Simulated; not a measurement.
## KCl, pressure series

Start from KCl in the rock salt structure (space group Fm-3m, No. 225; a = 6.243 Å).

Cell and atoms are relaxed at each pressure.

Calculations: DFT with PBEsol, PAW potentials and a 420 eV plane-wave cutoff, without spin-orbit coupling.

```json
[
 {"case": "base", "density": "2.04 g/cm³", "band gap": "5.10 eV", "width of the top valence band": "0.50 eV", "shortest interatomic distance": "3.121 Å"},
 {"case": "pressure −2 GPa", "density": "1.73 g/cm³", "band gap": "4.63 eV", "width of the top valence band": "0.38 eV", "shortest interatomic distance": "3.293 Å"},
 {"case": "pressure −1 GPa", "density": "[?]", "band gap": "[?]", "width of the top valence band": "[?]", "shortest interatomic distance": "[?]"},
 {"case": "pressure 0.3 GPa", "density": "2.07 g/cm³", "band gap": "5.15 eV", "width of the top valence band": "0.51 eV", "shortest interatomic distance": "3.105 Å"},
 {"case": "pressure 0.7 GPa", "density": "2.11 g/cm³", "band gap": "5.22 eV", "width of the top valence band": "0.52 eV", "shortest interatomic distance": "3.086 Å"},
 {"case": "pressure 1.5 GPa", "density": "2.18 g/cm³", "band gap": "5.34 eV", "width of the top valence band": "0.53 eV", "shortest interatomic distance": "3.051 Å"},
 {"case": "pressure 3 GPa", "density": "2.29 g/cm³", "band gap": "5.53 eV", "width of the top valence band": "0.56 eV", "shortest interatomic distance": "2.999 Å"},
 {"case": "pressure 5 GPa", "density": "2.42 g/cm³", "band gap": "5.74 eV", "width of the top valence band": "0.58 eV", "shortest interatomic distance": "2.945 Å"},
 {"case": "pressure 7.5 GPa", "density": "2.56 g/cm³", "band gap": "5.96 eV", "width of the top valence band": "0.62 eV", "shortest interatomic distance": "2.892 Å"},
 {"case": "pressure 10 GPa", "density": "2.68 g/cm³", "band gap": "5.85 eV", "width of the top valence band": "0.69 eV", "shortest interatomic distance": "2.849 Å"}
]
```

Question: Some entries are withheld; estimate them.

Answer: 
- pressure −1 GPa, density: 1.91 g/cm³
- pressure −1 GPa, band gap: 4.90 eV
- pressure −1 GPa, width of the top valence band: 0.46 eV
- pressure −1 GPa, shortest interatomic distance: 3.188 Å

Load acts through the strain it causes; cell and atoms are relaxed under it. Stability against distortions was not tested. Competing high-pressure phases were not computed.
